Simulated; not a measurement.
# Effect of isotropic strain −0.50 % on PtSe2

Base system: PtSe2 in the CdI2 type structure (space group P-3m1, No. 164; a = 3.7385 Å, c = 4.6350 Å; layered; relaxed with 0.1 eV smearing).

The change: an isotropic linear strain of −0.50 %; the atoms relax in the strained cell.

Computed with PBEsol-D3(BJ) (plane waves to 420 eV, PAW, scalar-relativistic without spin-orbit coupling). Γ-centred 18×18×13 mesh, Fermi–Dirac width 0.1 eV.

| quantity | base | changed | shift |
|---|---|---|---|
| space group | P-3m1 (No. 164) | P-3m1 (No. 164) | – |
| energy relative to the base (free energy F) | 0 meV/atom | +1.4 meV/atom | +1.4 meV/atom |
| pressure (mean of the normal stresses, compression positive) | 0.0 GPa | 1.6 GPa | +1.6 GPa |
| band gap | zero | zero | – |
| largest internal atomic displacement | – | 0.012 Å | – |

Final structure:

```
CELL_PARAMETERS angstrom
      3.71984     0.00000     0.00000
     -1.85992     3.22147     0.00000
      0.00000     0.00000     4.61187
ATOMIC_POSITIONS crystal
  Pt 0.00000 0.00000 0.00000
  Se 0.33333 0.66667 0.27451
  Se 0.66667 0.33333 0.72549
```

No phonon test of stability was made. The final runs are not spin-polarised.

The program is a quantum-chemistry and plane-wave code.
